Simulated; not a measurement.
**PbTiO3, response to strain**

The reference is PbTiO$_{3}$ (space group P4mm, No. 99; a = 3.843 Å, c = 4.486 Å).

Strains are applied to the cell and any free atomic positions relax.

Level of theory: r2SCAN (PAW; 500 eV plane waves; no SOC), earlier PAW set.

Notes on the quantities. energy relative to the base: free energy F.

```tsv
isotropic strain (%)	energy relative to the base (meV/atom)
-5.06	128.5
0	0.0
2.31	18.6
5.26	?
5.83	100.6
```

**Question.** Fit ΔE = Aε² + Bε³ (ε in %) to the rows shown and predict the withheld row.

**Answer.** Least squares on the printed values gives A = 4.06 and B = -0.19 meV/atom (largest residual 0.7 meV/atom); this predicts 84.8 meV/atom, and the run gives 84.0 meV/atom, 0.8 lower.

Whether these cells are dynamically stable was not tested. All final runs are without spin polarisation.
